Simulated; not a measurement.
Convergence series on the (001) slab of CdSe (cut from a parent of space group no. 186; 4 atoms in the cell)

```yaml
crystal:
  lattice:
    - [4.34609, 0.00000, 0.00000]
    - [-2.17305, 3.76382, 0.00000]
    - [0.00000, 0.00000, 20.21040]
  atoms:
    - { symbol: Cd, position: [0.65837, 0.33227, 0.34590] }
    - { symbol: Cd, position: [0.34606, 0.68779, 0.52065] }
    - { symbol: Se, position: [0.65093, 0.32978, 0.47497] }
    - { symbol: Se, position: [0.34463, 0.65016, 0.65849] }
```

Method of the run: PBE (plane waves, PAW).

The starting cell comes from a database of computed structures (which also holds hypothetical and non-ambient phases and stackings), without a prior relaxation at this level. The slab is cut from that crystal, and its faces are unrelaxed. Its atoms were displaced at random. Spin polarisation is off, though cut faces can carry moments; the slab shows no gap. In the base run, forces exceed 1 eV/Å. Without a gap this mesh is coarse (it stands for a supercell whose shortest in-plane vector is 17 Å).

Held fixed: basis.ecutwfc = 420 eV; kpoints.mp_grid.grid = 4 4 1; hamiltonian.xc = pbe; hamiltonian.pseudopotentials = {kind: paw} (the program's default PAW files); scf.occupations.method = methfessel_paxton; scf.occupations.width = 0.136 eV; efield.axis = 3; efield.dipole_correction = true.

ΔF is the free energy per atom less that of the last row (28.0).

The series runs over vacuum between outermost atoms (Å) = 6.0; 8.0; 10.0; 12.0; 13.9; 15.0; 18.0; 22.0; 28.0.

Problem. From which setting on does the energy stay within 2 meV/atom of the last one?

Solution. From vacuum between outermost atoms (Å) = 8.0 on; the one before it is off by 2.3 meV/atom.

| vacuum between outermost atoms (Å) | ΔF (meV/atom) | largest force (eV/Å) | plane waves | iterations |
|---|---|---|---|---|
| 6.0 | -2.3 | 1.296 | 3971 | 12 |
| 8.0 | -0.20 | 1.297 | 4613 | 10 |
| 10.0 | -0.01 | 1.297 | 5221 | 11 |
| 12.0 | 0.00 | 1.297 | 5899 | 10 |
| 13.9 | 0.00 | 1.297 | 6541 | 10 |
| 15.0 | 0.01 | 1.297 | 6893 | 10 |
| 18.0 | 0.00 | 1.297 | 7791 | 10 |
| 22.0 | 0.00 | 1.297 | 9113 | 10 |
| 28.0 | 0.00 | 1.297 | 11029 | 10 |

Left out of this page: 3 runs of the series unsound by tests on forces, stress, charge or solver warnings.

Keys are those of the program.
